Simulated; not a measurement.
Base system: Ge in the diamond structure (space group Fd-3m, No. 227; a = 5.762 Å).

(Cell as relaxed with PBE.)

Levels (PAW, earlier PAW set): PBE (420 eV, no SOC); r2SCAN (500 eV, without spin-orbit coupling).

Each level relaxes its own structure.

```csv
base,PBE,r2SCAN
volume per atom,23.92 Å³,22.82 Å³
lattice parameter a,5.762 Å,5.673 Å
band gap,zero,0.37 eV
```

The change: cell and atoms relaxed at a pressure of 9 GPa.

```csv
quantity,PBE,r2SCAN
"hole mass (degenerate bands, along [100])","0.029, 0.21, 0.21 mₑ (at Γ)","0.056, 0.19, 0.19 mₑ (at Γ)"
gap character,"indirect, Γ → L","indirect, Γ → Γ–X (80 % along)"
```

They disagree on the gap character. Neither level is exact; r2SCAN is the comparison here, not a measurement.

Load acts through the strain it causes; cell and atoms are relaxed under it. Masses are band curvatures over ±0.01 Å⁻¹ around the edge. Whether these cells are dynamically stable was not tested. Tetrahedral semiconductors of this kind turn to denser phases somewhere between about 1 and 50 GPa; those were not computed, so compressed cells here can lie past the real transition. The real Ge has an indirect gap at ambient pressure; r2SCAN orders its close-lying valleys differently. A zero or small gap of Ge can be the functional's error rather than a property of the material.
